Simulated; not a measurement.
Worked example: self-consistent single point of Rb2MnF4 (I4mm, 7 atoms in the cell) in the unnamed code.

Method of the run: PBEsol+U, default PAW files made with PBE (plane waves; the unnamed code).

```yaml
crystal:
  lattice:
    - [-2.11983, 2.11983, 6.92037]
    - [2.11983, -2.11983, 6.92037]
    - [2.11983, 2.11983, -6.92037]
  atoms:
    - { symbol: Rb, position: [0.35730, 0.35730, 0.00000] }
    - { symbol: Rb, position: [0.64631, 0.64631, 0.00000] }
    - { symbol: Mn, position: [0.00000, 0.00000, 0.00000], spin: 4.0 }
    - { symbol: F, position: [0.15275, 0.15275, 0.00000] }
    - { symbol: F, position: [0.84725, 0.84725, 0.00000] }
    - { symbol: F, position: [0.50000, 0.00000, 0.50000] }
    - { symbol: F, position: [0.00000, 0.50000, 0.50000] }
```
(The spins are starting values, not results.)

Reference input (self-consistent single point, DFT, PBEsol+U, plane waves, default PAW files made with PBE): basis.ecutwfc = 30.9 Ry; kpoints.mp_grid.grid = 5 5 5; hamiltonian.xc = pbesol; hamiltonian.pseudopotentials = {kind: paw} (the program's default PAW files); hamiltonian.hubbard.sites = [{species: Mn, l: d, u_eff: 3.9}] eV; magnetization.spin_polarized = true; scf.occupations.method = fermi_dirac; scf.occupations.width = 0.0037 Ry. This run's input differs from it in these lines:

Unnamed-code input:
```diff
@@ -25,3 +25,3 @@
 scf:
-  occupations: { method: fermi_dirac, width: 0.0037 Ry }
+  occupations: { method: fermi_dirac, width: 0.0367 Ry }
 output:
```

The program printed (abridged):

```
SCF iter   1: F=—  HF=-13533.115316 eV  |F-HF|=—  |Δ(HF+E_count)|=         —  Δρ=3.20e-1 (↑1.60e-1 ↓3.20e-1)  dr2=2.74e2  dr2_m=1.13e1  M=1.307 μB ∫|m|=1.308 μB  β_m=0.30  ethr=3.10e-3  ⟨swp⟩=7.5  Hψ=7300  notcnv=0
all-band conjugate gradients solve this SCF's bands
preconditioner: auto → Kerker (q_TF=auto, 2.423 Å⁻¹)
spin=Collinear: Kerker preconditioning applied to the charge; magnetization (m = ρ↑ − ρ↓) channel mixes plain (no charge-response kernel on spin).
   [... lines left out ...]
SCF iter  14: F=—  HF=-13510.758823 eV  |F-HF|=—  |Δ(HF+E_count)|=   1.36e-5  Δρ=1.15e-5 (↑1.15e-5 ↓8.04e-6)  dr2=4.69e-7  dr2_m=1.51e-8  M=4.984 μB ∫|m|=4.989 μB  β_m=0.96  ethr=9.11e-9  ⟨swp⟩=2.5  Hψ=2620  notcnv=0
SCF iter  15: F=-13510.758824 eV  HF=-13510.758824 eV  |F-HF|=4.61e-8  |Δ(HF+E_count)|=   8.11e-7  Δρ=6.20e-6 (↑6.20e-6 ↓5.07e-6)  dr2=9.37e-8  dr2_m=2.31e-9  M=4.984 μB ∫|m|=4.989 μB  ethr=1.64e-10  ⟨swp⟩=7.0  Hψ=7531  notcnv=0
SCF 1 converged in 15 iterations: F = -13510.758824 eV  dr2 = 9.37e-8
Magnetization: 4.9836 μB (32.9918 up, 28.0082 down)
Absolute magnetization: 4.9888 μB (∫|ρ↑−ρ↓|, with the PAW one-centre terms)
Spin contamination: 0.0101 ħ² per cell (⟨S²⟩ above its minimum at these occupations)
Per-site moments (μB) at R_I (Å): [(0.0010763853292304138, 1.1678561918281498), (0.0010169752671417792, 1.1472284600369995), (4.206765234858244, 0.8720968810124998), (0.026952039560688482, 0.8720968810124998), (0.027011890658414514, [...]
Free energy (F): -13510.758824 eV
Internal energy: -13510.668200 eV  (E = F + TS)
E sigma→0 (E₀):  -13510.713512 eV
Entropy (-TS):   -0.090623 eV (-12.946 meV/atom)
Fermi energy:    7.063149 eV
--- Forces (eV/Å), atoms counted from 1 ---
  atom   1  Rb    -0.00000000     0.00000000    -0.14413511
   [... lines left out ...]
--- Stress (GPa, compression-positive) ---
        0.103276       0.000000      -0.000000
        0.000000       0.103276      -0.000000
       -0.000000      -0.000000      -0.266811
  P = ⅓ Tr σ = -0.0201 GPa (-0.201 kbar)
  The stress holds the Pulay correction. Without it, at fixed plane waves, as pw.x and ABINIT print it: P = -0.4349 GPa
Occupation matrices written to occupation_matrices
```

The run converged in 15 iterations. 

The starting cell comes from a database of computed structures (which also holds hypothetical and non-ambient phases and stackings), without a prior relaxation at this level. Its lattice was rescaled by up to half a per cent. One atom was moved a little off its site on purpose. With one magnetic atom in the cell only a parallel order is possible. With U or open f shells several self-consistent states can exist. The unnamed code's pressure includes its estimate of the finite-basis (Pulay) stress.

These are the values that this program gave, and no reference: magnets with a U can end in a higher state.

Cost on one core of a shared machine: roughly 30 s.
